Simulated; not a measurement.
**O on the 1x1 (111) surface of fluorite (cut with top plane F), one in a 2x2 cell, started at the site 'top F'**

These are r2SCAN, at the PBE geometry and the start's symmetry (plane waves to 500 eV, PAW) values and carry that method's errors.

Model: 37-atom slab, 8.0 Å thick at the start under the adsorbate (thin: gaps and levels are the slab's own), 3x3x1 mesh, Fermi-Dirac 0.01 eV, dipole correction, single point; on the structure that PBE left under its start's symmetry; spin-polarised, no spin-orbit, no U, no dispersion correction. The starting moment vanished. The program's check for a lower electronic state was not made.

The energy of the end state, in which the adsorbate rearranged the host, against ½ O2(g) at the same level comes out as 2.85 eV and the gap of the slab on its k-mesh is 4.20 eV. The highest filled level below the top vacuum level is 7.73 eV. The change of the step from the bottom to the top vacuum level, against the clean slab comes out as -0.20 eV and the height of the binding atom over the mean of the host atoms within 0.3 Å of the top one is 0.090 Å. The magnetic moment of the cell is 0.00 μB.

A negative adsorption energy means that the adsorbate is more stable on the surface than in its reference.
